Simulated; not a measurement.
Band offset of AlP/ZnSe (110) on GaAs by the potential line-up, from a (110) superlattice of 7 layers of AlP and 7 of ZnSe (both in the zinc blende type), in-plane lattice that of GaAs; the cell holds Al7P7Zn7Se7; the substrate's cell, relaxed on its own mesh, departs from cubic by 0.1 %. Offsets are the edge of ZnSe less that of AlP.

Values marked by level come from PBE (plane waves to 420 eV, PAW); HSE06 (plane waves to 420 eV, PAW). Geometries and values that name no level are of the first. Scalar-relativistic, without spin–orbit coupling; PBE gaps are too small against experiment. Its k-point mesh 6×4×1, Fermi–Dirac width 0.01 eV. HSE06 ran on meshes of its own (5×4×5); its edges and gaps are taken over the mesh and over extra points off it, mostly where PBE has its edges.

```tsv
quantity (eV)	AlP	ZnSe
valence edge over the bulk's mean potential (HSE06)	2.061	0.721
conduction edge over the same (HSE06)	4.107	2.955
```

In the superlattice the mean electrostatic potential energy in ZnSe lies +0.890 eV against that in AlP (PBE).

Work out the offsets and the type of alignment.

Valence: 0.721 − (2.061) + (+0.890) = -0.45 eV. Conduction: 2.955 − (4.107) + (+0.890) = -0.26 eV. The junction is type II (staggered).
